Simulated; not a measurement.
The reference is a 12-atom supercell of Au in the fcc (Cu type) structure (space group Fm-3m, No. 225) at its relaxed geometry.

```
Au
1.0
    0.00000     4.08345     4.08345
    4.08345    -4.08345     4.08345
    4.08345     4.08345     0.00000
Au
12
Cartesian
  0.00000   0.00000   0.00000
  2.04172   2.04172   0.00000
  2.04172   0.00000   2.04172
  4.08345   2.04172   2.04172
  4.08345   0.00000   4.08345
  6.12517   2.04172   4.08345
  0.00000   2.04172   2.04172
  2.04172   4.08345   2.04172
  2.04172   2.04172   4.08345
  4.08345   4.08345   4.08345
  4.08345   2.04172   6.12517
  6.12517   4.08345   6.12517
```

The values are results of plane-wave PAW DFT at the PBEsol level (unnamed code 420 eV), without spin-orbit coupling, not measurements.

One neutral defect a cell, atoms relaxed at fixed cell.

One change was made to it. Results:

| quantity | base | after |
|---|---|---|
| pressure | -0.1 GPa | -3.9 GPa |
| largest displacement of a host atom from its site in the perfect cell | – | 0.05 Å |

Question: Name the change that was made.
(A) H interstitial (started 2.04 Å from the nearest host atom)
(B) Ag on a Au site
(C) Pt on a Au site
(D) Cu on a Au site
(E) Tl on a Au site, symmetric start

Answer: D, Cu on a Au site. For comparison, the pressure in the other runs: Ag on a Au site gives -0.5 GPa; Tl on a Au site, symmetric start gives 5.1 GPa; Pt on a Au site gives -2.2 GPa; H interstitial (started 2.04 Å from the nearest host atom) gives 3.4 GPa.

The cell is small, so the values are those of an ordered compound at a high defect concentration; dilute-limit values will differ. Defects with a symmetric start kept the site's symmetry and may sit on a saddle; the others started slightly shaken. The final runs are not spin-polarised.
